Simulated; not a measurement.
Start of a relaxation of (GaSb)4/(InSb)5 zinc blende (111) superlattice on GaSb:

```
CELL_PARAMETERS angstrom
      4.39486     0.00000     0.00000
     -2.19743     3.80606     0.00000
      0.00000     0.00000    34.29078
ATOMIC_POSITIONS crystal
  Ga 0.00000 0.00000 0.00000
  Sb 0.00000 0.00000 0.07845
  Ga 0.33333 0.66667 0.10460
  Sb 0.33333 0.66667 0.18305
  Ga 0.66667 0.33333 0.20920
  Sb 0.66667 0.33333 0.28765
  Ga 0.00000 0.00000 0.31380
  Sb 0.00000 0.00000 0.39225
  In 0.33333 0.66667 0.42133
  Sb 0.33333 0.66667 0.50857
  In 0.66667 0.33333 0.53765
  Sb 0.66667 0.33333 0.62489
  In 0.00000 0.00000 0.65397
  Sb 0.00000 0.00000 0.74121
  In 0.33333 0.66667 0.77029
  Sb 0.33333 0.66667 0.85753
  In 0.66667 0.33333 0.88661
  Sb 0.66667 0.33333 0.97385
```

Computed with PBE (plane waves to 420 eV, PAW). Scalar-relativistic, without spin–orbit coupling. Its k-point mesh 9×9×1, Fermi–Dirac width 0.01 eV.

Held fixed: cell quantities a, b, angles; free forces relaxed under 0.02 eV/Å.

Question: What does it relax into, and how much energy is released?

Answer: The energy falls by 0.339 eV, and the end has space group P3m1, which the start had and the run cannot lower.

```
CELL_PARAMETERS angstrom
      4.39486     0.00000     0.00000
     -2.19743     3.80606     0.00000
      0.00000     0.00000    34.25040
ATOMIC_POSITIONS crystal
  Ga 0.00000 0.00000 0.99892
  Sb 0.00000 0.00000 0.07750
  Ga 0.33333 0.66667 0.10357
  Sb 0.33333 0.66667 0.18215
  Ga 0.66667 0.33333 0.20822
  Sb 0.66667 0.33333 0.28684
  Ga 0.00000 0.00000 0.31286
  Sb 0.00000 0.00000 0.39119
  In 0.33333 0.66667 0.42423
  Sb 0.33333 0.66667 0.50732
  In 0.66667 0.33333 0.54051
  Sb 0.66667 0.33333 0.62358
  In 0.00000 0.00000 0.65684
  Sb 0.00000 0.00000 0.73985
  In 0.33333 0.66667 0.77310
  Sb 0.33333 0.66667 0.85609
  In 0.66667 0.33333 0.88935
  Sb 0.66667 0.33333 0.97274
```
